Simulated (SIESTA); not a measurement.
Worked example: relaxation of cell and atoms of InN (F-43m, 2 atoms in the cell) in SIESTA.

Method of the run: GGA revPBE, numerical atomic orbitals DZP, PseudoDojo PBE standard norm-conserving potentials (rewritten from UPF to PSML) (SIESTA).

```
CELL_PARAMETERS angstrom
      0.00000     2.50270     2.50270
      2.50270     0.00000     2.50270
      2.50270     2.50270     0.00000
ATOMIC_POSITIONS crystal
  In 0.00000 0.00000 0.00000
  N  0.25000 0.25000 0.25000
```

Reference input (self-consistent single point, DFT, GGA PBE, numerical atomic orbitals DZP, PseudoDojo PBE standard norm-conserving potentials (rewritten from UPF to PSML)): XC.functional = GGA; XC.authors = PBE; potentials = PseudoDojo PBE standard; PAO.BasisSize = DZP; PAO.EnergyShift = 0.01 Ry; MeshCutoff = 300 Ry; kgrid.MonkhorstPack = 11 11 11; OccupationFunction = FD; ElectronicTemperature = 1160.45 K; MaxSCFIterations = 150; SCF.Mixer.Method = Pulay; SCF.Mixer.Weight = 0.2. This run's input differs from it in these lines:

```diff
@@ -23,3 +23,3 @@
 XC.functional                GGA
-XC.authors                   PBE
+XC.authors                   revPBE
 PAO.BasisSize                DZP
@@ -41,2 +41,7 @@
 Diag.ParallelOverK           true
+MD.TypeOfRun                 CG
+MD.Steps                     40
+MD.MaxForceTol               0.02 eV/Ang
+MD.VariableCell              true
+MD.MaxStressTol              0.05 GPa
 WriteForces                  true
```

Output (repeated stretches shortened):

```
        iscf     Eharris(eV)        E_KS(eV)     FreeEng(eV)     dDmax    Ef(eV) dHmax(eV)
   scf:    1    -2079.893664    -2087.018463    -2087.018542  1.738532 -6.001971  9.244960
   scf:    2    -2091.777797    -2089.860332    -2089.861142  0.098401 -5.127607  3.106551
   scf:    3    -2090.471533    -2090.304244    -2090.305114  0.081187 -4.560179  1.091727
   scf:    4    -2090.345282    -2090.328370    -2090.329232  0.071880 -4.688625  0.051896
   scf:    5    -2090.328391    -2090.328423    -2090.329285  0.000732 -4.674563  0.022277
   scf:    6    -2090.328511    -2090.328472    -2090.329333  0.002723 -4.671670  0.001285
   scf:    7    -2090.328472    -2090.328472    -2090.329333  0.000398 -4.671037  0.004172
   scf:    8    -2090.328473    -2090.328472    -2090.329333  0.000267 -4.671483  0.000175
   scf:    9    -2090.328472    -2090.328472    -2090.329333  0.000020 -4.671514  0.000140
SCF Convergence by DM+H criterion
max |DM_out - DM_in|         :     0.0000195034
max |H_out - H_in|      (eV) :     0.0001404956
SCF cycle converged after 9 iterations

Using DM_out to compute the final energy and forces

siesta: E_KS(eV) =            -2090.3285

siesta: E_KS - E_eggbox =     -2090.3285

siesta: Atomic forces (eV/Ang):
     1    0.000721    0.000721    0.000721
     2   -0.000725   -0.000725   -0.000725
   Tot   -0.000004   -0.000004   -0.000004
   Max    0.000725
   Res    0.000723    sqrt( Sum f_i^2 / 3N )
   Max    0.000725    constrained

Stress tensor Voigt[x,y,z,yz,xz,xy] (kbar):      -72.15      -72.15      -72.15       -0.42       -0.42       -0.42
(Free)E + p*V (eV/cell)    -2088.9175
Target enthalpy (eV/cell)    -2090.3293

siesta: Stress tensor (static) (eV/Ang**3):
   [... lines left out ...]
siesta: Pressure (static):         72.15146735  kBar
siesta: Pressure (total):         72.15146735  kBar
No target stress found, assuming hydrostatic MD.TargetPressure.
Target stress (kBar)
outcell: Cell volume (Ang**3)        :     33.2648
        iscf     Eharris(eV)        E_KS(eV)     FreeEng(eV)     dDmax    Ef(eV) dHmax(eV)
siesta: Pressure (static):         -0.08663234  kBar
siesta: Pressure (total):         -0.08663234  kBar
outcell: Cell volume (Ang**3)        :     33.2648
siesta: FreeEng =     -2090.369695
   [... lines left out ...]
siesta:     0.000054    0.000077    0.000077
siesta:     0.000077    0.000054    0.000077
siesta:     0.000077    0.000077    0.000054

siesta: Cell volume =         33.264813 Ang**3

siesta: Pressure (static):
siesta:                Solid            Molecule  Units
siesta:          -0.00000059          0.00000333  Ry/Bohr**3
siesta:          -0.00005407          0.00030575  eV/Ang**3
siesta:          -0.08663234          0.48986509  kBar
```

The run converged.  The full log also holds: “xc_check: WARNING: Pseudopotential generated with GGA PBE functional”.

Summary of the result:
```
Quantity                                                                                                  Value
------------------------------------  -------------------------------------------------------------------------
Free energy E − TS                                                                                -2090.3697 eV
Fermi level (on the code's own zero)                                                                   -4.70 eV
Pressure                                                                                              -0.01 GPa
Largest force (vector length)                                                                        0.016 eV/Å
Final cell                            a = 3.610 Å, b = 3.610 Å, c = 3.610 Å, α = 59.98°, β = 59.98°, γ = 59.98°
Final volume per atom                                                                                  16.63 Å³
Relaxation steps                                                                                              6
```

The starting cell comes from a database of computed structures (which also holds hypothetical and non-ambient phases and stackings), without a prior relaxation at this level. Values carry the incompleteness of an atom-centred basis. The run gives no clean gap (levels at the Fermi energy touch, overlap or are partly filled at this smearing), which alone does not show that the compound is a metal.

Cost on one core of a shared machine: roughly 100 s.
